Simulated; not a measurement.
Defect migration in bixbyite In2O3: interstitial N, charge state -1. The step: a concerted move, in which N travels most; the atom moves 2.42 Å along (-0.02, 0.05, -0.23) of the unit cell; the moving atom starts with neighbours 2 In at 2.14, In at 2.20; O at 1.47 Å and ends with 2 In at 2.14, In at 2.19; O at 1.48 Å. DFT values are from the program (plane-wave PAW, 420 eV unless said) in a cell of 80 host sites, spin-restricted, static, with no finite-size correction. The charge state is imposed; whether it is stable for some Fermi level was not computed. Sites that were not tried may lie lower. The start lies 0.17 eV above the lowest site run (PBE). For the PBE band: the saddle point's order was not checked. At the saddle, filled and empty levels are only 0.4 eV apart (PBE), so an open-shell state, which these spin-restricted runs can't show, may lie lower there and reduce the barrier.

```csv
Level,Forward barrier (eV),Cost of the band or of the saddle's single point
"PBE, one k-point at (0.250, 0.250, 0.250), band relaxed",1.78,very roughly 60 core-minutes
"PBE, a 2×2×2 k-point mesh shifted by half a step, same geometries",1.77,around 5 core-minutes (rough)
"r2SCAN at 500 eV, one k-point at (0.250, 0.250, 0.250), same geometries",…,very roughly 2.7 core-minutes
```

### Question
What belongs in the gaps?

### Answer

- r2SCAN at 500 eV, one k-point at (0.250, 0.250, 0.250), same geometries, Forward barrier (eV): 1.82

The program is a code for electronic structure.
